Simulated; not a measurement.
Total g(r) from a molecular-dynamics run [in the run: Γ point only, which a denser mesh shifts by 0.0 GPa in pressure and 0.01 eV/Å in forces]. Method: PBE (plane waves, PAW).

```
r (Å) | g(r)
     1.02 |  0.00
     1.14 |  0.00
     1.26 |  0.00
     1.38 |  0.00
     1.50 |  0.00
     1.62 |  0.00
     1.74 |  0.00
     1.86 | ## 0.17
     1.98 | ################ 1.61
     2.10 | ############################## 3.02
     2.22 | ####################### 2.34
     2.34 | ########### 1.07
     2.46 | ### 0.29
     2.58 | # 0.07
     2.70 | # 0.08
     2.82 | ####### 0.73
     2.94 | ####################### 2.30
     3.06 | ############################## 3.03
     3.18 | ################## 1.84
     3.30 | ###### 0.57
     3.42 | ## 0.21
     3.54 | ##### 0.54
     3.66 | ########## 1.05
     3.78 | ############ 1.18
     3.90 | ####### 0.68
     4.02 | ### 0.29
     4.14 | #### 0.38
     4.26 | ###### 0.65
```

### Question
Which system gave this curve?
A. C (diamond structure; diamond), crystal, 297 K
B. Pd (fcc), crystal, 296 K, 1.7 GPa
C. Li (bcc), crystal, 294 K
D. MgO (rock salt), crystal, 921 K

### Answer
D, MgO (rock salt), crystal, 921 K
